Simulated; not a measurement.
A bare Ni wire along [110], 19 atoms a period, stretched and compressed along its axis from its relaxed period of 2.431 Å, atoms relaxed at each length.

Calculation: PBE (plane waves to 420 eV, PAW). Mesh 1×1×26. Collinear spin, started with parallel moments, and moments remain. One-dimensional cell, images about 11 Å apart. An idealised model, cut from the bulk lattice. Symmetry and one short period hold its shape; lower forms weren't sought. No Hubbard term is applied. Fermi–Dirac width 0.05 eV. Buckling under compression is shut out by symmetry and the short period. Energies are free energies at a Fermi–Dirac width of 0.05 eV, from the unstrained cell.

```
strain (%)  energy (meV a period)  axial force (nN)
----------  ---------------------  ----------------
-3.0                         +199             -9.28
-1.5                          +47             -4.25
0.0                             0             +0.02
+1.5                          +41             +3.52
+3.0                          ___               ___
+6.0                          ___               ___
```

Question: Some entries are withheld; supply them.

Answer: 
- +6.0, energy (meV a period): +550
- +6.0, axial force (nN): +10.52
- +3.0, energy (meV a period): +155
- +3.0, axial force (nN): +6.44
